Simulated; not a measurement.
```xyz
45
Lattice="8.6926 0.0000 0.0000 -4.3463 7.5280 0.0000 0.0000 0.0000 24.8100" Properties=species:S:1:pos:R:3 pbc="T T T"
Se     1.8624     0.3588     9.0086
Se     1.2411     3.5838     9.0075
Se     0.6221     6.8109     9.0075
Se     4.3463     2.5093     9.0069
Se     3.7258     5.7357     9.0086
Se     7.4506     1.4334     9.0086
Se    -1.8631     4.6613     9.0075
W      0.6205     1.7927    10.6934
W      0.0000     5.0186    10.6918
W      3.7263     0.7169    10.6916
W      3.1040     3.9425    10.6916
W      2.4835     7.1690    10.6934
W      6.2086     2.8686    10.6916
W     -3.1040     6.0942    10.6934
Se     1.8652     0.3602    12.3756
Se     1.2412     3.5857    12.3754
Se     0.6204     6.8100    12.3754
Se     4.3463     2.5093    12.3743
Se     3.7257     5.7326    12.3756
Se     7.4480     1.4352    12.3756
Se    -1.8616     4.6602    12.3754
B      6.5194     3.7642    15.7835
B     -2.1739     6.2732    15.8070
B      0.0000     0.0000    15.8436
B      0.0005     2.5087    15.8070
B      0.0000     5.0186    15.7785
B      2.1730     1.2536    15.8052
B      2.1730     3.7638    15.7835
B      2.1734     6.2741    15.8070
B      4.3465    -0.0001    15.7835
B      4.3463     2.5093    15.7728
B      4.3455     5.0193    15.8052
B      6.5204     1.2550    15.8052
N      5.7940     5.0187    15.8009
N      1.4484    -0.0008    15.8379
N      7.9691     1.2547    15.8379
N     -0.7238     3.7635    15.7835
N     -0.7251     6.2731    15.7835
N      1.4492     2.5085    15.8009
N      1.4489     5.0194    15.7835
N      1.4493     7.5288    15.8009
N      3.6217     1.2541    15.7807
N      3.6215     3.7645    15.7807
N      3.6214     6.2740    15.8379
N      5.7957     2.5094    15.7807
```

Computed with PBE+D3(BJ) (plane waves to 420 eV, PAW). Spin–orbit coupling is left out; with elements this heavy it can move edges by tenths of an eV. Its k-point mesh 4×4×1, Fermi–Dirac width 0.01 eV. A dipole correction is on.

Question: Name the layers and their stacking, and give its binding, gap and band alignment.

Answer: HBN (√12×√12) on WSe2 (√7×√7), twisted by 169.1° (WSe2 trigonal-prismatic (1H); layers strained to one cell).
step of the vacuum level across the stack (top less bottom): -0.18 eV
interaction energy of the frozen layers: -20.5 meV/Å²
interaction energy without the D3 term at this geometry: +4.1 meV/Å²
PBE gap over the mesh and listed points off it: 1.67 eV
valence and conduction edges under the vacuum level of the lower face: 5.06 and 3.39 eV
valence and conduction offsets, upper less lower, from the shift of the potential inside the sheets: -0.97 and +2.05 eV
pair of offsets from the separate layers' vacuum levels: -0.75 and +2.27 eV
alignment: type I (straddling)
